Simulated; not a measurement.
A periodic model of amorphous Hf28O56 on silicon (110): Atoms 1 to 48 are the crystal's; the lateral cell is the crystal's, and c was relaxed.

```
Hf7O14Si12
1.0
   10.94000     0.00000     0.00000
    0.00000     7.73575     0.00000
    0.00000     0.00000    25.39659
Si Hf O
48 28 56
Direct
  0.38756   0.95815   0.01277
  0.01535   0.18633   0.01156
  0.38411   0.46726   0.01216
  0.02022   0.73555   0.00721
  0.87692   0.95981   0.02100
  0.50173   0.21364   0.00407
  0.91233   0.46366   0.01263
  0.50833   0.71028   0.01752
  0.26227   0.97725   0.08902
  0.13320   0.22045   0.08861
  0.25458   0.47272   0.08728
  0.13604   0.73001   0.08701
  0.75085   0.97805   0.09301
  0.63599   0.23335   0.08003
  0.77283   0.47370   0.08509
  0.64307   0.71802   0.08828
  0.39407   0.98613   0.16263
  0.00852   0.23523   0.16426
  0.38438   0.48343   0.16283
  0.01399   0.73692   0.16455
  0.88653   0.98379   0.16510
  0.51543   0.24051   0.15828
  0.88943   0.48782   0.16333
  0.51180   0.72885   0.16154
  0.25898   0.99895   0.23681
  0.13353   0.24641   0.23910
  0.25582   0.49519   0.23898
  0.13568   0.74914   0.24298
  0.76621   0.99162   0.24129
  0.64865   0.24770   0.23306
  0.77123   0.50070   0.24091
  0.63784   0.74225   0.23705
  0.38489   0.01310   0.31095
  0.01427   0.26036   0.31663
  0.38346   0.48614   0.31374
  0.02901   0.76477   0.32635
  0.89385   0.00400   0.31786
  0.51762   0.25087   0.30500
  0.89383   0.51692   0.32015
  0.49252   0.75093   0.30579
  0.30186   0.05857   0.39734
  0.13109   0.26434   0.39588
  0.29306   0.46875   0.40142
  0.15302   0.84095   0.41164
  0.75453   0.02243   0.38730
  0.62439   0.26740   0.38351
  0.75007   0.52388   0.38911
  0.61837   0.76459   0.37695
  0.37254   0.75381   0.80217
  0.85684   0.43864   0.88624
  0.13945   0.97535   0.93681
  0.43883   0.73970   0.46321
  0.51676   0.51565   0.71109
  0.17938   0.98097   0.51828
  0.00137   0.15791   0.80959
  0.03160   0.68077   0.81551
  0.89198   0.93170   0.70627
  0.40926   0.23186   0.60089
  0.68397   0.21578   0.72433
  0.21825   0.42435   0.88502
  0.19682   0.99269   0.69664
  0.87272   0.18330   0.48482
  0.90644   0.50653   0.71266
  0.90545   0.77640   0.57239
  0.36253   0.78597   0.61001
  0.69164   0.46248   0.54276
  0.95507   0.21719   0.61327
  0.84661   0.93791   0.89949
  0.51044   0.92973   0.90825
  0.20751   0.48760   0.68905
  0.51303   0.47303   0.90905
  0.70072   0.68764   0.80889
  0.35573   0.19834   0.79152
  0.49674   0.20587   0.47573
  0.72415   0.79218   0.46839
  0.65049   0.87463   0.63009
  0.69465   0.27536   0.48468
  0.17506   0.21121   0.91902
  0.32917   0.79168   0.53175
  0.52224   0.26835   0.76251
  0.70547   0.48986   0.73822
  0.90764   0.70590   0.66098
  0.83593   0.62546   0.51323
  0.46721   0.69733   0.86804
  0.03426   0.93515   0.86399
  0.93259   0.42036   0.79590
  0.52777   0.33437   0.55076
  0.87560   0.18151   0.87212
  0.26690   0.67883   0.42065
  0.83807   0.95053   0.51574
  0.69180   0.95780   0.70297
  0.84146   0.11449   0.76484
  0.33374   0.46380   0.62722
  0.25567   0.24009   0.71424
  0.56071   0.30147   0.66334
  0.28823   0.02943   0.62611
  0.03253   0.03748   0.66279
  0.39145   0.37260   0.85302
  0.54486   0.71550   0.76788
  0.81733   0.45974   0.95919
  0.32869   0.16103   0.52979
  0.55091   0.95664   0.48159
  0.08084   0.79964   0.55744
  0.71823   0.66346   0.59820
  0.34977   0.54471   0.74517
  0.04704   0.14161   0.54723
  0.23306   0.74677   0.66695
  0.21372   0.66783   0.83481
  0.33267   0.49585   0.94714
  0.04649   0.40559   0.65456
  0.86068   0.69942   0.86090
  0.54331   0.20575   0.93632
  0.05407   0.95478   0.75862
  0.67484   0.48477   0.85945
  0.08069   0.59054   0.74107
  0.50574   0.98250   0.59892
  0.31990   0.95116   0.75540
  0.84536   0.31911   0.55870
  0.32703   0.92809   0.94887
  0.82695   0.98666   0.61781
  0.67340   0.90159   0.86133
  0.02498   0.23252   0.44303
  0.03978   0.50957   0.88232
  0.51059   0.70462   0.65542
  0.17462   0.26214   0.81542
  0.40369   0.45323   0.44874
  0.56466   0.70348   0.95391
  0.82971   0.28955   0.67534
  0.41045   0.00477   0.84310
  0.77582   0.95867   0.96880
  0.85922   0.73631   0.76263
  0.58688   0.63656   0.50078
```

Calculation: PBE, scalar-relativistic without spin-orbit coupling (plane waves to 420 eV, PAW).

The film was packed at random, melted and quenched on the CHGNet potential while the crystal's atoms were held, annealed with the faces free, and all was then relaxed with DFT. O atoms were pushed apart under 1.9 Å during the dynamics, to hinder bonds among them. The hot cell started wider than the set density and was brought back towards it in steps. It is the lowest in DFT energy of 8 quenches. It is a model cell: composition and starting density were chosen by hand. No dispersion term was used.

Cut-offs for bonds: Si-Si 2.60 Å, Si-Hf 2.89 Å, Si-O 2.12 Å, Hf-Hf 3.34 Å, Hf-O 2.70 Å, O-O 1.58 Å. Two cations that share two anions don't count as bonded, nor two that share one unless they lie closer than Si-Si 2.38 Å, Si-Hf 2.81 Å, Hf-Hf 3.25 Å.

Q: Which bonds join crystal and film, and how many per nm² of interface (two interfaces a cell)?

A: Si-O: 10 (5.9 per nm²), Si-Hf: 5 (3.0 per nm²).

Q: Give the coordination and bond lengths of the film's atoms.

A: 
The mean coordination of Hf by anions is 5.71 (1 with 3, 2 with 4, 5 with 5, 17 with 6, 2 with 7, 1 with 8); 5 close contacts or bonds to cations besides, the mean coordination of O comes out as 3.04 (5 with 2, 44 with 3, 7 with 4) and the mean Hf-O bond is 2.139 Å (spread 0.115 Å, 160 counted). The bond angle at Hf is mean 103.0°, spread 29.2° and the bond angle at O is mean 116.1°, spread 18.5°.

Q: How many Si atoms have 0, 1, 2, 3 and 4 or more oxygen neighbours?

A: 0: 39, 1: 8, 2: 1.
